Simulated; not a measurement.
Base system: Li in the bcc (W type) structure (space group Im-3m, No. 229).

```cif
data_Li2
_chemical_formula_sum 'Li2'
_space_group_name_H-M_alt 'Im-3m'
_space_group_IT_number 229
_space_group_name_Hall '-I 4 2 3'
_cell_length_a 3.47745
_cell_length_b 3.47745
_cell_length_c 3.47745
_cell_angle_alpha 90.000
_cell_angle_beta 90.000
_cell_angle_gamma 90.000
loop_
_atom_site_label
_atom_site_type_symbol
_atom_site_symmetry_multiplicity
_atom_site_Wyckoff_symbol
_atom_site_fract_x
_atom_site_fract_y
_atom_site_fract_z
_atom_site_occupancy
Li1 Li 2 a 0.00000 0.00000 0.00000 1
```
(The calculation used a cell of 1 atom; values per cell refer to that cell.)

The other end (x = 1) is K in the bcc (W type) structure (space group Im-3m, No. 229): 76.40 Å³/atom, gap zero.

The values are results of plane-wave PAW DFT at the r2SCAN level (unnamed code 500 eV), scalar-relativistic without spin-orbit coupling, not measurements.

K replaces a fraction x of Li; each row is one arrangement (x, atoms in the cell, starting space group or random), fully relaxed.

One change was made to it. Results:

The mixing energy amounts to +0.18 eV/atom (to 0.01 eV only: unlike meshes or grids); the shortest interatomic distance increases by 0.472 Å, from 3.012 Å to 3.484 Å; the deviation of the volume from the linear (Vegard-type) interpolation is -6.2 %.

### Question
Which of these changes matches the shifts?
A. x(K) = 0.75, 4 atoms, Immm
B. x(K) = 0.25, 4 atoms, R-3m
C. x(K) = 0.5, 4 atoms, Fd-3m
D. x(K) = 0.25, 4 atoms, Cmmm

### Answer
B, x(K) = 0.25, 4 atoms, R-3m. For comparison, the shortest interatomic distance in the other runs: x(K) = 0.25, 4 atoms, Cmmm gives 3.002 Å; x(K) = 0.75, 4 atoms, Immm gives 3.914 Å; x(K) = 0.5, 4 atoms, Fd-3m gives 3.871 Å.

Each cell is one ordered arrangement of few atoms, which overstates ordering effects compared with a random alloy. No phonon test of stability was made. Under x(K) = 0.25, 4 atoms, Cmmm the cell changed shape so far that it is another structure.
